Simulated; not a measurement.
Functionals compared on the (010) surface of C54 TiSi2 (axes ordered a < b < c, so the normal runs along the middle-length axis; the common setting with b shortest names this face differently) in its 1x1 cell (cut with top plane Si, bottom plane Si), outermost plane spacing 0.72 Å in the ideal cut, in the program (plane waves, PAW). The structure was relaxed with PBE; the other rows are single points on it, each with its references at the same level. Cutoff 420 eV (500 eV for r2SCAN).

Set-up: 15 atoms, Si10Ti5, 9.7 Å thick at the start (thin: gaps and levels are the slab's own); mesh 9x9x1; 0.1 eV smearing; dipole correction on; all atoms relaxed; held to the start's symmetry, so lower structures may exist; no spin, no spin-orbit, no U. These notes are the PBE run's.

| functional | surface energy (J/m²) | work function of the top face (eV) | rough cost of the single point |
|---|---|---|---|
| PBE | 1.89 | 4.60 | – |
| LDA | 2.24 | 4.82 | roughly 110 core-seconds |
| PBEsol | 2.17 | 4.66 | roughly 2.1 core-minutes |
| RPBE | 1.72 | 4.50 | around 2.1 core-minutes (rough) |
| r2SCAN | 1.94 | 4.69 | roughly 3 core-minutes |

The program is an electronic-structure code.
